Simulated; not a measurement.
**Al3V (I4/mmm, No. 139; the known D0₂₂ phase): properties by level of theory**

```
level (code)     equilibrium lattice constant a (Å)  c axis length (Å)
---------------  ----------------------------------  -----------------
LDA                                  3.703              8.178
PBE                                  3.768              8.312
PBEsol                               3.739              8.247
```

Caveats: the relaxation could not lower the start's symmetry, so the cell can be a saddle point above a distorted one (LDA, PBE, PBEsol). The program's density-functional and Hartree–Fock values are scalar-relativistic unless marked +SOC, with PAW data made under PBE.

The crystal itself was run without spin with LDA, PBE, PBEsol.

The computed numbers hold no vibrational or temperature effects.

The program is a code for electronic structure.
